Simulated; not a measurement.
Surface energy of the (110) surface of diamond in its 1x1 cell, relaxed from an ideal cut (the real face may reconstruct), outermost plane spacing 1.26 Å in the ideal cut, worked from total energies, which count from the potentials' own zero.

Level of theory: PBE (plane waves to 420 eV, PAW).

Model: 16-atom slab, 8.8 Å thick at the start (thin: gaps and levels are the slab's own), 10x7x1 mesh, Fermi-Dirac 0.025 eV, dipole correction, all atoms relaxed; held to the start's symmetry, so lower structures may exist; no spin (no spin-polarised run to compare, though such a face may carry moments), no spin-orbit, no U. The slab shows no gap on its mesh.

```tsv
quantity	value
slab, C16	-4007.1208 eV
bulk cell, C2, on the slab's in-plane mesh	-501.6157 eV
area of one face	9.020 Å²
```

Problem. What surface energy follows, as the mean over the slab's two faces?

Solution. the slab holds N = 8 bulk cells, so E(slab) − N·E(bulk) = 5.805 eV. Divided by 2A = 18.04 Å² this is 321.8 meV/Å², and with 1 eV/Å² = 16.02 J/m², γ = 5.16 J/m².
